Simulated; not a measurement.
Start of a relaxation of (CdTe)6/(HgTe)6 zinc blende (001) superlattice on InSb -3.0%:

```yaml
crystal:
  lattice:
    - [4.55558, 0.00000, 0.00000]
    - [0.00000, 4.55558, 0.00000]
    - [0.00000, 0.00000, 40.68516]
  atoms:
    - { symbol: Cd, position: [0.00000, 0.00000, 0.00000] }
    - { symbol: Te, position: [0.50000, 0.00000, 0.04146] }
    - { symbol: Cd, position: [0.50000, 0.50000, 0.08292] }
    - { symbol: Te, position: [0.00000, 0.50000, 0.12437] }
    - { symbol: Cd, position: [0.00000, 0.00000, 0.16583] }
    - { symbol: Te, position: [0.50000, 0.00000, 0.20729] }
    - { symbol: Cd, position: [0.50000, 0.50000, 0.24875] }
    - { symbol: Te, position: [0.00000, 0.50000, 0.29021] }
    - { symbol: Cd, position: [0.00000, 0.00000, 0.33166] }
    - { symbol: Te, position: [0.50000, 0.00000, 0.37312] }
    - { symbol: Cd, position: [0.50000, 0.50000, 0.41458] }
    - { symbol: Te, position: [0.00000, 0.50000, 0.45604] }
    - { symbol: Hg, position: [0.00000, 0.00000, 0.49791] }
    - { symbol: Te, position: [0.50000, 0.00000, 0.53979] }
    - { symbol: Hg, position: [0.50000, 0.50000, 0.58166] }
    - { symbol: Te, position: [0.00000, 0.50000, 0.62354] }
    - { symbol: Hg, position: [0.00000, 0.00000, 0.66541] }
    - { symbol: Te, position: [0.50000, 0.00000, 0.70729] }
    - { symbol: Hg, position: [0.50000, 0.50000, 0.74917] }
    - { symbol: Te, position: [0.00000, 0.50000, 0.79104] }
    - { symbol: Hg, position: [0.00000, 0.00000, 0.83292] }
    - { symbol: Te, position: [0.50000, 0.00000, 0.87479] }
    - { symbol: Hg, position: [0.50000, 0.50000, 0.91667] }
    - { symbol: Te, position: [0.00000, 0.50000, 0.95854] }
```

Computed with PBE (plane waves to 420 eV, PAW). No spin–orbit coupling. Its k-point mesh 7×7×1, Fermi–Dirac width 0.01 eV.

Held fixed: cell quantities a, b, angles; free forces relaxed under 0.02 eV/Å.

**Question.** What does it relax into, and how much energy is released?

**Answer.** The energy falls by 0.032 eV, and the end has space group P-4m2, which the start had and the run cannot lower.

```yaml
crystal:
  lattice:
    - [4.55558, 0.00000, 0.00000]
    - [0.00000, 4.55558, 0.00000]
    - [0.00000, 0.00000, 41.30320]
  atoms:
    - { symbol: Cd, position: [0.00000, 0.00000, 0.00015] }
    - { symbol: Te, position: [0.50000, 0.00000, 0.04159] }
    - { symbol: Cd, position: [0.50000, 0.50000, 0.08304] }
    - { symbol: Te, position: [0.00000, 0.50000, 0.12445] }
    - { symbol: Cd, position: [0.00000, 0.00000, 0.16588] }
    - { symbol: Te, position: [0.50000, 0.00000, 0.20729] }
    - { symbol: Cd, position: [0.50000, 0.50000, 0.24870] }
    - { symbol: Te, position: [0.00000, 0.50000, 0.29013] }
    - { symbol: Cd, position: [0.00000, 0.00000, 0.33154] }
    - { symbol: Te, position: [0.50000, 0.00000, 0.37299] }
    - { symbol: Cd, position: [0.50000, 0.50000, 0.41443] }
    - { symbol: Te, position: [0.00000, 0.50000, 0.45587] }
    - { symbol: Hg, position: [0.00000, 0.00000, 0.49779] }
    - { symbol: Te, position: [0.50000, 0.00000, 0.53968] }
    - { symbol: Hg, position: [0.50000, 0.50000, 0.58153] }
    - { symbol: Te, position: [0.00000, 0.50000, 0.62348] }
    - { symbol: Hg, position: [0.00000, 0.00000, 0.66537] }
    - { symbol: Te, position: [0.50000, 0.00000, 0.70729] }
    - { symbol: Hg, position: [0.50000, 0.50000, 0.74921] }
    - { symbol: Te, position: [0.00000, 0.50000, 0.79110] }
    - { symbol: Hg, position: [0.00000, 0.00000, 0.83305] }
    - { symbol: Te, position: [0.50000, 0.00000, 0.87490] }
    - { symbol: Hg, position: [0.50000, 0.50000, 0.91679] }
    - { symbol: Te, position: [0.00000, 0.50000, 0.95871] }
```
